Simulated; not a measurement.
Band offset of GaP/ZnS (110) on Si by the potential line-up, from a (110) superlattice of 6 layers of GaP and 12 of ZnS (both in the zinc blende type), in-plane lattice that of Si; the cell holds Ga6P6Zn12S12. Offsets are the edge of ZnS less that of GaP.

Levels used, each named beside its values: PBE (plane waves to 420 eV, PAW); HSE06 (plane waves to 420 eV, PAW). Geometries and values that name no level are of the first. Scalar-relativistic, without spin–orbit coupling; PBE gaps are too small against experiment. Its k-point mesh 6×5×1, Fermi–Dirac width 0.01 eV. HSE06 ran on meshes of its own (5×4×5); its edges and gaps are taken over the mesh and over extra points off it, mostly where PBE has its edges.

```csv
quantity (eV),GaP,ZnS
valence edge over the bulk's mean potential (HSE06),3.038,1.431
conduction edge over the same (HSE06),5.296,4.603
```

In the superlattice the mean electrostatic potential energy in ZnS lies +0.490 eV against that in GaP (PBE).

Task: Work out the offsets and the type of alignment.

Result: Valence: 1.431 − (3.038) + (+0.490) = -1.12 eV. Conduction: 4.603 − (5.296) + (+0.490) = -0.20 eV. The junction is type II (staggered).
